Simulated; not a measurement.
```
CELL_PARAMETERS angstrom
      2.57914    -4.46721     0.00000
      2.56047     1.47829     4.65507
     -5.18313    -2.99248     4.70124
ATOMIC_POSITIONS crystal
  Mg 0.99569 0.41269 0.71488
  Li 0.50542 0.96138 0.21706
  Mg 0.00431 0.41269 0.21488
  Li 0.49458 0.96138 0.71706
  Ti 0.99820 0.98955 0.00033
  Nb 0.50425 0.51650 0.49422
  Ti 0.00180 0.98955 0.50033
  Nb 0.49575 0.51650 0.99422
  O  0.69618 0.23716 0.58743
  O  0.18884 0.71749 0.08968
  O  0.17916 0.35592 0.46161
  O  0.67823 0.85081 0.96377
  O  0.11506 0.04948 0.77264
  O  0.63939 0.54062 0.26418
  O  0.81116 0.71749 0.58968
  O  0.30382 0.23716 0.08743
  O  0.32177 0.85081 0.46377
  O  0.82084 0.35592 0.96161
  O  0.88494 0.04948 0.27264
  O  0.36061 0.54062 0.76418
```

Methods: PBE (plane waves to 420 eV, PAW); HSE06 (plane waves to 420 eV, PAW). Geometries and values that name no level are of the first. Scalar-relativistic, without spin–orbit coupling; the runs are not spin-polarised; PBE gaps are too small against experiment. Its k-point mesh 4×4×3, Fermi–Dirac width 0.01 eV. HSE06 ran on meshes of its own (3×3×2); its edges and gaps are taken over the mesh and over extra points off it, mostly where PBE has its edges.

Problem. Give the composition and order of this alloy cell, and its volume, bond lengths and gap.

Solution. A 20-atom cell of (Li,Mg)(Nb,Ti)O3 started in the LiNbO3 type structure, site fractions Li 0.500, Mg 0.500, Nb 0.500, Ti 0.500, short-range order -0.33 in the first shell of the mixed sites (0 is random, a negative value favours unlike neighbours), space group Pc at the end.
```
Quantity                                                                              Result
----------------------------------------------  --------------------------------------------
volume per atom                                                                     10.77 Å³
Mg–O bonds                                      2.104 Å on average, from 2.058 to 2.198 (12)
O–Ti bonds                                      2.033 Å on average, from 1.833 to 2.229 (12)
Nb–O bonds                                      2.012 Å on average, from 1.877 to 2.201 (12)
Mg–Nb bonds                                      3.263 Å on average, from 3.063 to 3.427 (8)
PBE gap over the mesh and listed points off it                                       3.41 eV
HSE06 gap (3×3×2 mesh)                                                               4.88 eV
```
